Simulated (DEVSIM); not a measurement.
System: TiN/TiO2/p-In0.53Ga0.47As capacitor, at 400 K.

```
layer (left to right)        material  thickness (nm)  Na (cm⁻³)
---------------------  --------------  --------------  ---------
1                                TiO2            7.50          -
2                      In0.53Ga0.47As            6600     7.4e15
```

Metal gate on the left, work function 4.7 eV. Fixed charge at the semiconductor interface 1.9e12 cm⁻² (in units of +e); no interface traps.

Constants are typed, rounded textbook-type inputs, not results; the design itself was drawn at random and stands for no fabricated device. Values at 300 K; Nc and Nv go as T^1.5, mobilities as T to minus their exponent, the gap by Varshni's rule with the affinity fixed.

```tsv
parameter	TiO2	In0.53Ga0.47As
gap (eV)	3.2	0.74
affinity (eV)	3.9	4.51
permittivity	60	13.9
Nc (cm⁻³)	-	2.1e17
Nv (cm⁻³)	-	7.7e18
Varshni α (eV/K)	-	0.00035
Varshni β (K)	-	190
```

Simulated with DEVSIM: 1D Poisson equation in equilibrium, Boltzmann statistics, complete ionisation; no quantum confinement or tunnelling. Metal contacts follow the ideal Schottky-Mott rule: no Fermi-level pinning, no interface dipoles.

Base results: threshold voltage (band bending 2φF) (V) 0.02; minimum of the low-frequency capacitance (μF/cm²) 0.0639; flat-band voltage (V) -0.31; capacitance of the dielectric stack (μF/cm²) 7.08.

### Question
What follows from this one change: interface trap density 0 → 1e+12 cm^-2 eV^-1?

### Answer
threshold voltage (band bending 2φF) little changed (0.03 V); minimum of the low-frequency capacitance 0.0639 → 0.218 μF/cm²; flat-band voltage little changed (-0.31 V); capacitance of the dielectric stack little changed (7.08 μF/cm²).

### Question
What follows from this one change: fixed charge 1.9e+12 → 1.18e+13 cm^-2?

### Answer
threshold voltage (band bending 2φF) 0.02 → -0.20 V; minimum of the low-frequency capacitance little changed (0.0640 μF/cm²); flat-band voltage -0.31 → -0.53 V; capacitance of the dielectric stack little changed (7.08 μF/cm²).

### Question
What follows from this one change: substrate doping 7.4e+15 → 1.5e+15 cm^-3?

### Answer
threshold voltage (band bending 2φF) 0.02 → -0.04 V; minimum of the low-frequency capacitance 0.0639 → 0.0396 μF/cm²; flat-band voltage -0.31 → -0.25 V; capacitance of the dielectric stack little changed (7.08 μF/cm²).

### Question
What follows from this one change: TiO2 thickness 0.0075 → 0.0041 μm?

### Answer
threshold voltage (band bending 2φF) 0.02 → 0.04 V; minimum of the low-frequency capacitance little changed (0.0639 μF/cm²); flat-band voltage -0.31 → -0.29 V; capacitance of the dielectric stack 7.08 → 13.0 μF/cm².
